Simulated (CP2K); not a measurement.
A short convergence ladder for Rb₂S (Fm-3m, 3 atoms in the cell)

```
Rb2S
1.0
    5.51589     0.00000     0.00000
    2.75795     4.77690     0.00000
    2.75795     1.59230     4.50371
Rb S
2 1
Direct
  0.75000   0.75000   0.75000
  0.25000   0.25000   0.25000
  0.00000   0.00000   0.00000
```

Base method: LDA (Pade form), GPW, DZVP-MOLOPT-SR-GTH basis, GTH-PADE potentials (GTH_POTENTIALS) (CP2K).

Base settings: CUTOFF = 500 Ry; REL_CUTOFF = 40 Ry; SMEAR/METHOD = FERMI_DIRAC; ELECTRONIC_TEMPERATURE = 580.23 K; KPOINTS/SCHEME = MONKHORST-PACK 3 3 3; XC_FUNCTIONAL = PADE; Rb/BASIS_SET = DZVP-MOLOPT-SR-GTH-q9; Rb/POTENTIAL = GTH-PADE-q9; S/BASIS_SET = DZVP-MOLOPT-SR-GTH-q6; S/POTENTIAL = GTH-PADE-q6.

Core times come from one kind of shared machine, to one figure; runs under 30 s give none.

**The size of the supercell around a displaced atom**

On Rb2S (Fm-3m, 6 atoms in the cell), and larger cells.

In this ladder: GAMMA_CENTERED = T.

Steps: 2 x 1 x 1, 2 x 2 x 1 and 2 x 2 x 2 supercells, with one Rb atom moved by 0.02 angstrom along a cubic axis (not the z axis of the cell printed above). The k-meshes are 2 x 3 x 3, 2 x 2 x 3 and 2 x 2 x 2, so they are somewhat denser along doubled directions than the base mesh.

Only quantities that move along the ladder and can be compared are tabulated.

```csv
atoms,largest change of a force by the displacement (eV/Å),core time / last (rough)
6,0.0292,0.2
12,0.0314,0.5
24,0.0309,1
```

Smallest size that holds the largest change of a force by the displacement within 0.001 eV/Å: not settled: the last two steps still differ by about half the tolerance, so the ladder does not show it.

On the base run: the starting cell comes from a database of computed structures (which also holds hypothetical and non-ambient phases and stackings), without a prior relaxation at this level. Its lattice was rescaled by up to half a per cent. Values carry the incompleteness of an atom-centred basis.

Geometry of the run shown, against that cell: 2 x 2 x 2 supercell, one Rb atom moved by 0.02 angstrom along a cubic axis.
